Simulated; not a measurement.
A run: InAs with a change (x(P) = 0.75, 8 atoms, R3m); r2SCAN (plane waves to 500 eV, PAW, no spin-orbit coupling).

Input:

Input:
```yaml
crystal:
  lattice:
    - [2.1057179237, 1.2157368101, 13.7616134179]
    - [-2.1057179237, 1.2157368101, 13.7616134179]
    - [0, -2.4314736201, 13.7616134179]
  atoms:
    - { symbol: P, position: [0.9385154499, 0.9385154499, 0.9385154499] }
    - { symbol: As, position: [0.1877727207, 0.1877727207, 0.1877727207] }
    - { symbol: P, position: [0.4363379479, 0.4363379479, 0.4363379479] }
    - { symbol: P, position: [0.6874303739, 0.6874303739, 0.6874303739] }
    - { symbol: In, position: [0.0005525017, 0.0005525017, 0.0005525017] }
    - { symbol: In, position: [0.2516663106, 0.2516663106, 0.2516663106] }
    - { symbol: In, position: [0.4982685282, 0.4982685282, 0.4982685282] }
    - { symbol: In, position: [0.7494561672, 0.7494561672, 0.7494561672] }
basis: { ecutwfc: 500, ecutrho_ratio: 4, xc_grid: 4, fft_grid_basis: typed }
kpoints: { mp_grid: { grid: [9, 9, 9] } }
hamiltonian:
  xc: r2scan
  dispersion: none
  pseudopotentials: { kind: paw }
scf: { occupations: { method: fermi_dirac, width: 0.05 }, convergence: { dr2_threshold: 0.0000000008 } }
output: { forces: true, stress: true }
checkpoint: { write: state.ck, write_every: 1000 }
```

Output (explanatory and most iteration lines left out):

```
Pseudopotential: P, paw, valence charge 5
Pseudopotential: As, paw, valence charge 15
Pseudopotential: In, paw, valence charge 13
Crystal: 8 atoms, lattice volume = 211.378 Å³
Basis set: ecut = 500 eV, 5403 PW (Γ), exchange–correlation on 432×432×432 points (64 copies of the dense FFT grid, shifted against one another)
Bands: 49, of which v1, the nominal top of the filled ones, is band 41 counted from 1 (40 counted from 0)
Symmetry: 6 space group operations
Space group: R3m (ITA 160), of the structure as read, at distance tolerance 6.0e-5 Å
k-points: 85 of 729 (time reversal used)
Functional: x = r2scan, c = r2scan; τ floored in thin density (d = 2e-4 eV/Å³)
SCF iter   1: F=—  HF=-29592.332249 eV  |F-HF|=—  |Δ(HF+E_count)|=         —  Δρ=6.45e-3  dr2=7.88e-2  dr2_τ=3.85e-2  ethr=1.77e-3  ⟨swp⟩=8.4  Hψ=19193  notcnv=0
SCF iter   2: F=—  HF=-29592.355859 eV  |F-HF|=—  |Δ(HF+E_count)|=   2.36e-2  Δρ=2.52e-3  dr2=9.15e-3  dr2_τ=3.93e-4  ethr=9.61e-5  ⟨swp⟩=2.9  Hψ=9137  notcnv=0  defer=223
SCF 1 converged in 10 iterations: F = -29592.356576 eV  dr2 = 2.42e-10
SCF converged after 10 iterations
Free energy (F): -29592.356576 eV
Internal energy: -29592.356566 eV  (E = F + TS)
E sigma→0 (E₀):  -29592.356571 eV
Entropy (-TS):   -0.000010 eV (-0.001 meV/atom)
Fermi energy:    7.221225 eV
--- Forces (eV/Å), atoms counted from 1 ---
  atom   1  P      0.00000000    -0.00000000    -0.00009123
  atom   2  As     0.00000000    -0.00000000    -0.00010814
  atom   3  P      0.00000000    -0.00000000    -0.00017841
  atom   4  P      0.00000000    -0.00000000    -0.00016743
  atom   5  In     0.00000000     0.00000000     0.00015772
  atom   6  In     0.00000000     0.00000000     0.00018326
  atom   7  In     0.00000000     0.00000000     0.00007527
  atom   8  In     0.00000000     0.00000000     0.00013256
--- Stress (GPa, compression-positive) ---
       -0.000290       0.000000       0.000000
        0.000000      -0.000290       0.000000
        0.000000       0.000000       0.000618
  P = ⅓ Tr σ = 0.0000 GPa (0.000 kbar)
```

These are small ordered cells, not random alloys; other orderings at the same x differ. No phonon test of stability was made. The cell was made from InAs by this change: x(P) = 0.75, 8 atoms, R3m.
